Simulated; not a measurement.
## What V → Ti does to VO2

The reference is VO₂ in the rutile structure (space group P4_2/mnm, No. 136; a = 4.540 Å, c = 2.830 Å; ferromagnetic).

The change: every V is replaced by Ti; the structure is relaxed again.

Calculations: r2SCAN, no spin-orbit coupling. Γ-centred 7×7×11 mesh, Fermi–Dirac width 0.05 eV, for the changed cell.

* **Volume per atom**: 10.40 Å³ (base 9.72 Å³)
* **Density**: 4.25 g/cm³ (base 4.72 g/cm³)
* **Lattice parameter a**: 4.597 Å (base 4.540 Å)
* **c/a ratio**: 0.643 (base 0.623)
* **Shortest interatomic distance**: 1.948 Å (base 1.910 Å)
* **Band gap**: 2.22 eV (base zero)
* **Electron mass**: 0.58 mₑ along c, 1.2 mₑ across (at Γ)
* **Valence-band top at Γ (three highest levels, from the VBM)**: 0.00, -0.48, -0.48 eV

The magnetic state is the one reached from the starting moments; the real material's order can differ, and small cells can't hold many antiferromagnetic ones. Masses are band curvatures over ±0.01 Å⁻¹ around the edge. Stability against distortions was not tested. No Hubbard U is applied, and correlation can decide whether such a compound is a metal. Spin-polarised in the final run: base; the other runs are not.
